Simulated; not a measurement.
**As, alloy series**

The reference is As in the A7 type structure (space group R-3m, No. 166; a = 3.761 Å, c = 10.734 Å (hexagonal axes); layered).

The other end (x = 1) is Sb (space group R-3m, No. 166; layered): 30.67 Å³/atom, gap zero.

Sb replaces a fraction x of As; each row is one arrangement (x, atoms in the cell, starting space group or random), fully relaxed.

The values are results of r2SCAN+rVV10 (PAW; 500 eV plane waves; no spin-orbit coupling), not measurements.

Notes on the quantities. mixing energy: to 0.01 eV only: unlike meshes or grids.

| variant | mixing energy | shortest interatomic distance |
|---|---|---|
| base | – | 251.7 pm |
| x(Sb) = 0.375, 8 atoms, Pm | +0.01 eV/atom | 252.8 pm |
| x(Sb) = 0.5, 8 atoms, Pm | … | … |
| x(Sb) = 0.625, 8 atoms, Pm | +0.04 eV/atom | 259.6 pm |

Q: Some entries are withheld; estimate them.

A: 
- x(Sb) = 0.5, 8 atoms, Pm, mixing energy: +0.03 eV/atom
- x(Sb) = 0.5, 8 atoms, Pm, shortest interatomic distance: 258.0 pm

These are small ordered cells, not random alloys; other orderings at the same x differ. Spin-orbit coupling, missing from the scalar runs, can matter with Sb. No phonon test of stability was made. All final runs are without spin polarisation. The zero or small gap of Sb3As5, SbAs and Sb5As3 can change with the level of theory.
